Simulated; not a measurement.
# SiC under load (space group I-4m2): band-edge transport data

```xyz
2
Lattice="0.0000 2.2999 2.0862 2.2999 0.0000 2.0862 2.2999 2.2999 0.0000" Properties=species:S:1:pos:R:3 pbc="T T T"
Si     0.0000     0.0000     0.0000
C      1.1500     1.1500     1.0431
```

Method: PBE with spin-orbit coupling, rigid bands (plane waves, PAW). Condition of this run: biaxial stress in (001) of -20 GPa (compression positive) (the target of the relaxation). Geometry: cell and atoms relaxed with PBEsol, then loaded as said.

```json
{
  "band_gap": "0.53 eV",
  "electron conductivity mass (300 K, dilute)": "0.27 (x), 0.27 (y), 0.61 (z) mₑ",
  "hole conductivity mass (300 K, dilute)": "0.64 (x), 0.64 (y), 0.44 (z) mₑ",
  "effective density of states N_c (300 K)": "5.4e18 cm⁻³",
  "effective density of states N_v (300 K)": "9.6e18 cm⁻³",
  "density_of_states_mass_electrons": "0.36 mₑ",
  "density_of_states_mass_holes": "0.53 mₑ",
  "Seebeck coefficient, n-type 1e19 cm⁻³, 300 K": "-173 μV/K",
  "best n-type power factor at 300 K for τ = 10 fs (best axis; densities from 1e16 to 1e21 cm⁻³ tried, whether or not they can be reached)": "3.0 μW/(cm·K²) at 1e19 cm⁻³",
  "Seebeck coefficient, p-type 1e19 cm⁻³, 300 K": "223 μV/K"
}
```

Rigid bands; masses and Seebeck coefficients take one relaxation time τ for all states and one kind of carrier; polarons and phonon drag are left out. Geometry: cell and atoms relaxed with PBEsol.
